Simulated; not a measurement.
A self-consistent single point of GaSe (R3m, 4 atoms in the cell) with the unnamed code.

Level of theory: HSE06, default PAW files made with PBE (plane waves; the unnamed code).

```
GaSe
1.0
    1.84237     1.06369     8.49840
   -1.84237     1.06369     8.49840
    0.00000    -2.12738     8.49840
Ga Se
2 2
Direct
  0.95319   0.95319   0.95319
  0.04646   0.04646   0.04646
  0.24233   0.24233   0.24233
  0.42403   0.42403   0.42403
```

Reference input (self-consistent single point, DFT, PBE0, plane waves, default PAW files made with PBE): basis.ecutwfc = 30.9 Ry; kpoints.mp_grid.grid = 4 4 4; hamiltonian.xc = pbe0; hamiltonian.pseudopotentials = {kind: paw} (the program's default PAW files); scf.occupations.method = fixed. This run's input differs from it in these lines:

Unnamed-code input:
```diff
@@ -15,3 +15,3 @@
 hamiltonian:
-  xc: pbe0
+  xc: hse06
   pseudopotentials: { kind: paw }
```

Output, abridged:

```
   [... inner SCF lines left out ...]
SCF 1 stopped early in 4 iterations: F = -18506.218797 eV  dr2 = 1.04e-5
Functional: x = pbe(κ = 0.804, μ = 0.2195149727645171) + 0.25 (exact − pbe) at short range (hse, ω = 0.20786987370883472 Å⁻¹), c = pbe(β = 0.06672455060314922); HSE06 as pw.x's `hse` composes it (authors' and Libxc's form: `xc: wpbeh`)
Exchange kernel: α = 0.2500, screened, ω = 0.2079 Å⁻¹, Wigner–Seitz truncation, v(0) = 1027.6306 eV·Å³, q-mesh 4×4×4, nearest image of the exchange supercell L = 14.74 Å, pair-density grid 24×24×60, without the augmentation charges, whose exchange [...]
   [... lines left out ...]
hybrid outer 2: dexx = +2.042e-6 eV, tail = 7.47e-8 eV, Δε = 2.76e-3 eV (about 9.82e-5 eV left of the loop's levels), ΔF = 4.37e-3 eV/Å (tail 1.07e-3)
Exchange kernel: α = 0.2500, screened, ω = 0.2079 Å⁻¹, Wigner–Seitz truncation, v(0) = 1027.6306 eV·Å³, q-mesh 4×4×4, nearest image of the exchange supercell L = 14.74 Å, pair-density grid 24×24×60, without the augmentation charges, whose exchange [...]
SCF 4 converged in 2 iterations: F = -18510.422396 eV  dr2 = 4.54e-10
hybrid outer 3: dexx = +9.996e-10 eV, tail = 1.44e-9 eV, Δε = 1.05e-4 eV (about 1.98e-5 eV left of the loop's levels), ΔF = 1.83e-4 eV/Å (tail 1.40e-4)
hybrid SCF converged: 3 outer / 15 inner (+4 warm-up), last move |dexx| = 1.00e-9 eV, tail = 1.44e-9 eV
Stability not checked (fock_operator)
Free energy (F): -18510.422396 eV
Frozen-core exchange: fock
Internal energy: -18510.422396 eV  (E = F + TS)
E sigma→0 (E₀):  -18510.422396 eV
Fermi energy:    6.331930 eV
--- Forces (eV/Å), atoms counted from 1 ---
  atom   1  Ga    -0.00000000    -0.00000000    -0.00320041
  atom   2  Ga     0.00000000     0.00000000     0.01198222
  atom   3  Se     0.00000000    -0.00000001    -0.62622756
  atom   4  Se    -0.00000000     0.00000001     0.61744557
--- Stress (GPa, compression-positive) ---
        5.708969      -0.000000      -0.000000
       -0.000000       5.708969      -0.000000
       -0.000000      -0.000000       4.848720
  P = ⅓ Tr σ = 5.4222 GPa (54.222 kbar)
  The stress holds the Pulay correction. Without it, at fixed plane waves, as pw.x and ABINIT print it: P = 5.3702 GPa
```

The run converged, with 19 iterations in all over 4 SCF loops. Against the reference run the pressure goes from 5.30 to 5.42 GPa, the largest force goes from 0.612 to 0.626 eV/Å and the gap on the mesh goes from 3.103 to 2.424 eV.

The starting cell comes from a database of computed structures (which also holds hypothetical and non-ambient phases and stackings), without a prior relaxation at this level. Its lattice was rescaled by a random factor within 2.5 % of one. With a pressure of about 5 GPa the cell is away from its equilibrium volume at this level. The unnamed code's pressure includes its estimate of the finite-basis (Pulay) stress.

Cost on one core of a shared machine: roughly 2 min.
